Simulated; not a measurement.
**Worked sum: energy of the reaction between neutral defects in Al (fcc, Fm-3m)**

This concerns the energy of the reaction between neutral defects in Al (fcc, Fm-3m). Reaction: cell B → cell A + Al (fcc). The sign is products less reactants.

A: a supercell of 64 sites of Al (fcc, Fm-3m) with Cl on an Al site (12 Al at 2.80–3.07 Å); spin state with PBE: run without spin.

B: a supercell of 64 sites of Al (fcc, Fm-3m) with Cl off the lattice sites (6 Al at 2.43 Å); spin state with PBE: run without spin.

The program with PAW potentials; structures come from PBE relaxations, nuclei static, no net charge. The program runs with its default PAW set. Other levels take these structures. The lattices are those relaxed with PBE, so at other levels the solids can be strained, which adds to the spread. Larger cells are relaxed from a start prepared with the learned potential CHGNet, on a coarser mesh till forces fall under 0.03 eV/Å, which some starts already meet. A dispersion term (D3(BJ), or D4 for r2SCAN) was computed beside these levels and is taken off wherever the name lacks it. Cell A has symmetry I4mm within 0.02 Å and got no random move, so less symmetric positions, which may lie lower, weren't tried. Cell B has symmetry Fm-3m within 0.02 Å and got no random move, so less symmetric positions, which may lie lower, weren't tried.

Total energies of the cells in eV, at zero smearing width. They compare only within one column; the weights balance every element.

| cell | atoms | weight | PBE | LDA |
|---|---|---|---|---|
| A: Al:Cl_Al | 64 | +1 | -34941.27998 | -33354.47918 |
| B: Al:Cl_i | 65 | −1 | -35476.21937 | -33865.37265 |
| Al (fcc) | 64 | +1/64 | -34400.48348 | -32824.02656 |

PBE: (-34941.27998) − (-35476.21937) + 1/64 × (-34400.48348) = -2.568 eV.

LDA: (-33354.47918) − (-33865.37265) + 1/64 × (-32824.02656) = -1.982 eV.

What follows from the PBE value: Per mole of the reaction as written, -2.568 eV × 96.485 = -247.8 kJ.
